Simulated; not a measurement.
Starting structure for Co on the 1x1 (10-10) surface of wurtzite GaN (cut with top plane Ga + N), one in a 2x1 cell, started at the site 'hollow Ga-Ga-N-N'.

Host crystal: wurtzite GaN, with a band gap (PBE, scalar-relativistic without spin-orbit coupling).

```xyz
33
Lattice="6.4370 0.0000 0.0000 0.0000 5.2431 0.0000 0.0000 0.0000 28.5000" Properties=species:S:1:pos:R:3 pbc="T T T"
Ga     1.6092     5.3905     9.8846
Ga     4.8277     5.3905     9.8846
N      1.6092     1.9573     9.6229
N      4.8277     1.9573     9.6229
Ga     0.0000     2.5832    10.4285
Ga     3.2185     2.5832    10.4285
N      0.0000     4.5528    10.5107
N      3.2185     4.5528    10.5107
Ga     0.0000     5.2433    12.4420
Ga     3.2185     5.2433    12.4420
N      0.0000     1.9626    12.3899
N      3.2185     1.9626    12.3899
Ga     1.6092     2.5945    13.2937
Ga     4.8277     2.5945    13.2937
N      1.6092     4.5739    13.3201
N      4.8277     4.5739    13.3201
Ga     1.6092     5.2160    15.2063
Ga     4.8277     5.2160    15.2063
N      1.6092     1.9523    15.1799
N      4.8277     1.9523    15.1799
Ga     0.0000     2.6217    16.0580
Ga     3.2185     2.6217    16.0580
N      0.0000     4.5842    16.1101
N      3.2185     4.5842    16.1101
Ga     0.0000     5.2047    18.0715
Ga     3.2185     5.2047    18.0715
N      0.0000     1.9312    17.9893
N      3.2185     1.9312    17.9893
Ga     1.6092     2.7690    18.6154
Ga     4.8277     2.7690    18.6154
N      1.6092     4.5788    18.8771
N      4.8277     4.5788    18.8771
Co     0.1706     3.5680    20.5571
```

The numbers are results of PBE (plane waves to 420 eV, PAW), not measurements.

Set-up: 33 atoms, 9.3 Å thick at the start under the adsorbate (thin: gaps and levels are the slab's own); mesh 3x4x1; 0.01 eV smearing; dipole correction on; 16 atoms held, the rest relaxed; no symmetry held; spin-polarised, no spin-orbit, no U, no dispersion correction. Held atoms (counted from 1): 1, 2, 3, 4, 5, 6, 7, 8, 9, 10, 11, 12, 13, 14, 15, 16.

**Question.** Which atoms move most when this structure relaxes, how far, and what energy is gained?

**Answer.** the energy falls by 1.13 eV. The run ends with a moment of 1.2 μB a cell, a value that depends on the mesh. At the end it is bonded to 3 Ga + 2 N. In PBE this state lies 0.06 eV over the lowest of the starts that converged ('hollow Ga'). Moves over a fifth of the largest (Å, atoms counted from 1):

```json
[
 {"atom": "Co33", "Δx": "-0.17", "Δy": "0.57", "Δz": "-0.49"},
 {"atom": "Ga29", "Δx": "-0.07", "Δy": "-0.12", "Δz": "0.21"},
 {"atom": "Ga30", "Δx": "0.07", "Δy": "-0.12", "Δz": "0.20"},
 {"atom": "Ga25", "Δx": "0.00", "Δy": "0.04", "Δz": "-0.22"}
]
```

Path of the relaxation:

| step | E − E_final (eV) |
|---|---|
| 1 | 1.134 |
| 2 | 0.770 |
| 3 | 0.435 |
| 4 | 0.094 |
| 5 | 0.024 |
| 6 | 0.006 |
| 7 | 0.001 |
| 8 | 0.000 |
